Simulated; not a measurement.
Start from WS$_{2}$ (space group P6_3/mmc, No. 194; layered, stacked along the Cartesian z axis).

```yaml
crystal:
  lattice:
    - [3.15413, 0.00000, 0.00000]
    - [-1.57707, 2.73156, 0.00000]
    - [0.00000, 0.00000, 12.14083]
  atoms:
    - { symbol: W, position: [0.66667, 0.33333, 0.75000] }
    - { symbol: W, position: [0.33333, 0.66667, 0.25000] }
    - { symbol: S, position: [0.66667, 0.33333, 0.37970] }
    - { symbol: S, position: [0.33333, 0.66667, 0.87970] }
    - { symbol: S, position: [0.33333, 0.66667, 0.62030] }
    - { symbol: S, position: [0.66667, 0.33333, 0.12030] }
```

Cartesian axes are those of the cell as printed.

Method: PBE-D3(BJ)/PAW, no spin-orbit coupling.

Strains are applied to the cell and any free atomic positions relax.

One change was made to it. Results:

The hole mass changes from 0.88 mₑ along c, 0.55 mₑ across (at Γ) to 0.53 mₑ along y, 0.79 mₑ across (at Γ); the smallest direct gap grows by 0.21 eV (1.83 eV → 2.04 eV); the shortest interatomic distance decreases by 0.0159 Å to 2.392 Å; the energy grows by 13 meV/atom.

Which of these changes matches the shifts?
(A) uniaxial strain ε_xx = −1.80 %
(B) uniaxial strain ε_xx = −0.60 %
(C) uniaxial strain ε_xx = −3.00 %
(D) uniaxial strain ε_xx = −2.40 %

C, uniaxial strain ε_xx = −3.00 %. For comparison, the energy relative to the base in the other runs: uniaxial strain ε_xx = −0.60 % gives +0.5 meV/atom; uniaxial strain ε_xx = −2.40 % gives +8.4 meV/atom; uniaxial strain ε_xx = −1.80 % gives +4.7 meV/atom.

Spin-orbit coupling, missing from the scalar runs, can matter with W. Effective masses come from finite differences of ±0.01 Å⁻¹. Stability against distortions was not tested.
